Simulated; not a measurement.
Abridged output:

```
Relaxation: its limit of steps is 50 (relax.max_steps)
Pseudopotential: Al, paw, valence charge 3
Pseudopotential: Ti, paw, valence charge 12
Crystal: 2 atoms, lattice volume = 32.798 Å³
Basis set: ecut = 420 eV, 665 PW (Γ), exchange–correlation on 40×40×60 points (8 copies of the dense FFT grid, shifted against one another)
Bands: 12, of which v1, the nominal top of the filled ones, is band 8 counted from 1 (7 counted from 0)
Symmetry: 8 space group operations
k-points: 968 of 5600
Functional: x = pbe(κ = 0.804, μ = 0.2195149727645171), c = pbe(β = 0.06672455060314922)
SCF iter   1: F=—  HF=-3038.218703 eV  |F-HF|=—  |Δ(HF+E_count)|=         —  Δρ=4.22e-2  dr2=5.65e-1  ethr=3.10e-3  ⟨swp⟩=4.9  Hψ=58358  notcnv=0
SCF iter   2: F=—  HF=-3038.089289 eV  |F-HF|=—  |Δ(HF+E_count)|=   1.29e-1  Δρ=2.28e-2  dr2=1.98e-1  ethr=3.10e-3  ⟨swp⟩=2.0  Hψ=23076  notcnv=0
SCF 1 converged in 8 iterations: F = -3038.010239 eV  dr2 = 1.56e-10
relax step   1: F+E_penalty+E_count = -3038.01023859 eV  Δ(F+E_penalty+E_count) = +0.000e0 eV  max|allowed force component| = 9.244e-33 eV/Å  Δτ_max = 0.0000 Å  (8 SCF iters, accepted)
SCF converged after 8 iterations
Free energy (F): -3038.010239 eV
Internal energy: -3037.950202 eV  (E = F + TS)
E sigma→0 (E₀):  -3037.980220 eV
Entropy (-TS):   -0.060036 eV (-30.018 meV/atom)
Fermi energy:    10.808698 eV
--- Forces (eV/Å), atoms counted from 1 ---
  atom   1  Al    -0.00000000     0.00000000     0.00000000
  atom   2  Ti    -0.00000000     0.00000000     0.00000000
--- Stress (GPa, compression-positive) ---
       -1.797406       0.000000       0.000000
        0.000000      -0.540207       0.000000
        0.000000       0.000000      -0.776178
  P = ⅓ Tr σ = -1.0379 GPa (-10.379 kbar)
--- Relaxed structure (1 steps of the walk, 1 accepted, 0 SCFs on fresh bases) ---
  atoms:
    - { symbol: Al, position: [0.5, 0.49999999999999994, 0.49999999999999994] }
    - { symbol: Ti, position: [0.0, 0.0, 0.0] }
```

Task: What was computed, and what are the main results?

Result: TiAl, 2 atoms in the cell, with PBE (PAW; 420 eV plane waves; no spin-orbit coupling), earlier PAW set. The last SCF converged to F = -3038.010239 eV, or -1519.0051 eV per atom, at a pressure of -1.04 GPa. The total energy compares only with runs of the same code, potentials and settings.

The cells carry an imposed strain or load. Stability against distortions was not tested. All final runs are without spin polarisation. The cell was made from TiAl (space group P4/mmm, No. 123) by this change: uniaxial strain ε_xx = +0.94 %.

Keys are those of the program.
